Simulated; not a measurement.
# Several settings converged on Ge (Imma, 2 atoms in the cell)

```xyz
2
Lattice="-2.5668 2.5668 1.3932 2.5668 -2.5668 1.3932 2.5668 2.5668 -1.3932" Properties=species:S:1:pos:R:3 pbc="T T T"
Ge     2.5668     0.0000     0.7466
Ge     0.0000     0.0000     1.3932
```

Base method: PBE (plane waves, PAW).

Base settings: basis.ecutwfc = 420 eV; kpoints.mp_grid.grid = 13 13 13; hamiltonian.xc = pbe; hamiltonian.pseudopotentials = {kind: paw} (the program's default PAW files); scf.occupations.method = fermi_dirac; scf.occupations.width = 0.1 eV.

**The width of Gaussian smearing**

In this ladder: kpoints.mp_grid.grid = 21 21 21; scf.occupations.method = gaussian.

Narrow widths need finer meshes than wide ones, so the last steps can hold mesh noise.

Only quantities that move along the ladder and can be compared are tabulated; pressure and forces are left out, as mesh noise rules them at narrow widths.

| scf.occupations.width | free energy less the last step's (meV/atom) | energy extrapolated to zero width less the last step's (meV/atom) |
|---|---|---|
| 1 eV | -98.69 | 2.44 |
| 0.5 eV | -23.95 | 0.24 |
| 0.3 eV | -8.40 | 0.10 |
| 0.2 eV | -3.56 | 0.08 |
| 0.1 eV | -0.69 | 0.04 |
| 0.05 eV | 0.00 | 0.00 |

Widest scf.occupations.width that holds the free energy within 5 meV/atom of the last step, with all finer ones: 0.2 eV; the step before is off by 8.4 meV/atom.

Widest scf.occupations.width that holds the energy extrapolated to zero width within 0.5 meV/atom of the last step, with all finer ones: 0.5 eV; the step before is off by 2.4 meV/atom.

The extrapolation to zero width removes most of the smearing's effect on the energy.

**The width of cold smearing**

In this ladder: kpoints.mp_grid.grid = 21 21 21; scf.occupations.method = cold.

Narrow widths need finer meshes than wide ones, so the last steps can hold mesh noise.

Only quantities that move along the ladder and can be compared are tabulated; pressure and forces are left out, as mesh noise rules them at narrow widths.

```tsv
scf.occupations.width	free energy less the last step's (meV/atom)
1 eV	7.95
0.5 eV	0.54
0.3 eV	0.12
0.2 eV	0.11
0.1 eV	0.03
0.05 eV	0.00
```

Widest scf.occupations.width that holds the free energy within 2 meV/atom of the last step, with all finer ones: 0.5 eV; the step before is off by 7.9 meV/atom.

On the base run: the starting cell comes from a database of computed structures (which also holds hypothetical and non-ambient phases and stackings), without a prior relaxation at this level. Its lattice was rescaled by up to half a per cent. One atom was moved a little off its site on purpose. In the base run, with a pressure of about 4 GPa the cell is away from its equilibrium volume at this level. The program's pressure includes its estimate of the finite-basis (Pulay) stress.

Left out of this page: 4 runs of the series outside the window shown, repeating another row's setting, or not comparable.

Keys are those of the program.
